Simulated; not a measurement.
Base system: TiAl (space group P4/mmm, No. 123; a = 2.824 Å, c = 4.075 Å; relaxed with 0.1 eV smearing). Axes: x, y, z lie along a, b, c of the conventional cell.

Structures relaxed with PBE/PAW, no spin-orbit coupling.

Base:

Simulated powder pattern, Cu Kα1, λ = 1.54056 Å (kinematic, ideal powder, no thermal factors, no anomalous dispersion; the 10 strongest lines at most, above 2 %, up to 2θ = 90°):

```
2θ (°)  I/Imax (%)    hkl
------  ----------  -----
21.79          8.9  (001)
31.66          6.8  (100)
38.76          100  (101)
44.43           17  (002)
45.38           31  (110)
65.38           19  (112)
66.12          9.2  (200)
78.00           11  (103)
79.36           21  (211)
83.17          9.2  (202)
```

After one change:

Simulated powder pattern, Cu Kα1, λ = 1.54056 Å (kinematic, ideal powder, no thermal factors, no anomalous dispersion; the 10 strongest lines at most, above 2 %, up to 2θ = 90°):

```
2θ (°)  I/Imax (%)
------  ----------
21.79           18
31.66           14
38.65           50
38.76          100
38.87           50
44.43           33
45.38           62
65.23           19
65.54           19
66.12           18
```

### Question
Name the change that was made.
A. tensor shear ε_xz = +0.29 %
B. tensor shear ε_xz = +0.57 %
C. tensor shear ε_xz = +1.71 %
D. tensor shear ε_xz = +0.86 %

### Answer
A, tensor shear ε_xz = +0.29 %. Its volume per atom is 16.25 Å³ against 16.25 Å³, and its space group is P2/m (No. 10).

The cells carry an imposed strain or load. Whether these cells are dynamically stable was not tested. All final runs are without spin polarisation.
